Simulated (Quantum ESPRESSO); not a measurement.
**Refining one setting for Mg2Si (Fm-3m, 3 atoms in the cell)**

```
CELL_PARAMETERS angstrom
     -3.24304     0.00000     3.24304
      0.00000     3.24304     3.24304
     -3.24304     3.24304     0.00000
ATOMIC_POSITIONS crystal
  Mg 0.25000 0.25000 0.25000
  Mg 0.75000 0.75000 0.75000
  Si 0.00000 0.00000 0.00000
```

Level of theory: PBE, GBRV 1.5 ultrasoft (PBE) pseudopotentials (plane waves; Quantum ESPRESSO 7.5).

The starting cell comes from a database of computed structures (which also holds hypothetical and non-ambient phases and stackings), without a prior relaxation at this level. Its lattice was rescaled by a random factor within 2.5 % of one. The odd meshes miss the conduction-band minimum at X, so the last row's gap is not converged in the mesh; the dense even meshes give a smaller one.

Held fixed: ecutwfc = 40 Ry; ecutrho = 200 Ry; occupations = smearing; smearing = fermi-dirac; degauss = 0.000734986 Ry; potentials = {Mg: mg_pbe_v1.4.uspp.F.UPF, Si: si_pbe_v1.uspp.F.UPF}; conv_thr = 1e-09 Ry.

ΔF is the free energy per atom less that of the last row (automatic 21 21 21 0 0 0).

The series runs over K_POINTS = automatic 1 1 1 0 0 0; automatic 2 2 2 0 0 0; automatic 3 3 3 0 0 0; automatic 4 4 4 0 0 0; automatic 5 5 5 0 0 0; automatic 6 6 6 0 0 0; automatic 7 7 7 0 0 0; automatic 8 8 8 0 0 0; automatic 10 10 10 0 0 0; automatic 12 12 12 0 0 0; automatic 14 14 14 0 0 0; automatic 17 17 17 0 0 0; automatic 21 21 21 0 0 0.

Q: From which setting on does the pressure stay within 0.2 GPa of the last one?

A: From K_POINTS = automatic 3 3 3 0 0 0 on; the one before it is off by 1.1 GPa. The value it settles on is -2.8 GPa at this level of theory and with the other settings as held.

Q: From which setting on does the energy stay within 0.5 meV/atom of the last one?

A: From K_POINTS = automatic 10 10 10 0 0 0 on; the one before it is off by 1.4 meV/atom.

| K_POINTS | ΔF (meV/atom) | pressure (GPa) | gap on the mesh (eV) | k-points | plane waves |
|---|---|---|---|---|---|
| automatic 1 1 1 0 0 0 | 4020.3 | 6.09 | – | 1 | 1989 |
| automatic 2 2 2 0 0 0 | 672.5 | -1.63 | – | 3 | 1989 |
| automatic 3 3 3 0 0 0 | 170.5 | -2.80 | 0.578 | 4 | 1989 |
| automatic 4 4 4 0 0 0 | 54.3 | -2.86 | 0.244 | 8 | 1989 |
| automatic 5 5 5 0 0 0 | 19.5 | -2.83 | 0.436 | 10 | 1989 |
| automatic 6 6 6 0 0 0 | 7.6 | -2.80 | 0.276 | 16 | 1989 |
| automatic 7 7 7 0 0 0 | 3.2 | -2.78 | 0.389 | 20 | 1992 |
| automatic 8 8 8 0 0 0 | 1.37 | -2.77 | 0.282 | 29 | 1989 |
| automatic 10 10 10 0 0 0 | 0.29 | -2.76 | 0.284 | 47 | 1989 |
| automatic 12 12 12 0 0 0 | 0.07 | -2.76 | 0.284 | 72 | 1992 |
| automatic 14 14 14 0 0 0 | 0.02 | -2.76 | 0.284 | 104 | 1992 |
| automatic 17 17 17 0 0 0 | 0.00 | -2.76 | 0.306 | 165 | 1992 |
| automatic 21 21 21 0 0 0 | 0.00 | -2.76 | 0.299 | 286 | 1992 |

Gaps are taken between levels on the mesh.
